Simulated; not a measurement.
K2S: energy against strain

K2S (antifluorite, Fm-3m, 34.624 Å³/atom at rest, cube axes along x, y and z) under a strain ε along a cube axis (axis z), the other axes held. PBE in a plane-wave DFT program (PAW, default set), 420 eV, 8×8×8 Γ-centred mesh, Fermi-Dirac smearing 0.05 eV; ions are relaxed within the symmetry of each cell.

Here s stands for strain and y for E less E0.

```
strain (%)  E less E0 (meV/atom)
----------  --------------------
-3.00                          ?
-1.50                       0.86
-1.00                       0.39
-0.50                       0.10
0.00                        0.00
0.50                        0.08
1.00                        0.35
1.50                        0.80
```

Fit y of the 7 rows that show it with a parabola. Least squares gives y = -0.001 - 0.0200·s + 0.3695·s². Residuals (row less fit): 0.000, 0.002, -0.001, 0.001, -0.001, 0.002, 0.000; standard error 0.002 (degrees of freedom: 4). Twice the quadratic coefficient over the volume, 2 × 0.3695 meV × 10⁴ × 0.1602 / 34.624 Å³, is the elastic constant C11 = 34 ± 0.1 GPa.

Task: Estimate the missing y (s = -3.00); what did the run itself give?

Result: y = -0.001 - 0.0200 × (-3.0) + 0.3695 × (-3.0)² = 3.385 meV/atom. The calculation gives 3.44 meV/atom, 0.055 meV/atom above the prediction (1.6 % of the range of y in the table). The row lies outside the fitted rows, so this is an extrapolation. The fitted rows scatter only by rounding.

One order more, fitted to all 13 runs of the series, follows each within 0.01, so the miss is the next term of a smooth law. Rows are the converged runs of the series near zero and its far end; series whose fitted rows scatter by over a few per cent of the range, as at a crossing or softening among them, aren't shown in this form. Most that stay on the fit to the last digits aren't either.
